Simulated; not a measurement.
**Li2Se: pressure series**

The reference is Li₂Se in the anti-fluorite structure (space group Fm-3m, No. 225; a = 5.945 Å).

Cell and atoms are relaxed at each pressure.

Calculations: PBEsol (PAW, without spin-orbit coupling).

```tsv
P (GPa)	V (Å³/atom)
-1.99	18.671
-0.99	18.043
0.30	17.363
0.70	17.177
1.50	16.830
3.01	16.259
5.01	15.620
7.51	14.959
10.01	14.406
```

Problem. Fit a third-order Birch–Murnaghan equation of state.

Solution. Least squares on P(V) = (3B₀/2)[(V₀/V)^(7/3) − (V₀/V)^(5/3)]·[1 + (3/4)(B₀′ − 4)((V₀/V)^(2/3) − 1)] gives V₀ = 17.51 Å³/atom, B₀ = 35 GPa and B₀′ = 3.9.

Between the base and pressure 3 GPa the gap moves from 2.82 eV to 2.74 eV, a mean slope of -25 meV/GPa.

Load acts through the strain it causes; cell and atoms are relaxed under it. Whether these cells are dynamically stable was not tested. No other phases were tried under pressure.
